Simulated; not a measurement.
Consider AlSb in the zinc blende structure (space group F-43m, No. 216).

```xyz
2
Lattice="0.0000 3.1128 3.1128 3.1128 0.0000 3.1128 3.1128 3.1128 0.0000" Properties=species:S:1:pos:R:3 pbc="T T T"
Sb     4.6691     4.6691     4.6691
Al     0.0000     0.0000     0.0000
```

Cartesian axes are those of the cell as printed.

The values are results of PBE, no spin-orbit coupling, not measurements.

Strains are applied to the cell and any free atomic positions relax; under biaxial strain the out-of-plane vector relaxes too.

One change was made to it. Results:

The pressure (mean of the normal stresses, compression positive) decreases by 0.33 GPa, from -0.01 GPa to -0.34 GPa; the energy grows by 0.6 meV/atom.

**Question.** What was done to the base?
A. uniaxial strain ε_yy = +1.28 %
B. biaxial strain +0.66 %, plane normal [001], relaxed out of plane
C. strain tensor (xx, yy, zz, yz, xz, xy) = (+0.68, −0.12, −1.83, −0.11, +0.36, −1.28) %

**Answer.** B, biaxial strain +0.66 %, plane normal [001], relaxed out of plane. For comparison, the pressure in the other runs: strain tensor (xx, yy, zz, yz, xz, xy) = (+0.68, −0.12, −1.83, −0.11, +0.36, −1.28) % gives 0.64 GPa; uniaxial strain ε_yy = +1.28 % gives -0.62 GPa.

Whether these cells are dynamically stable was not tested.
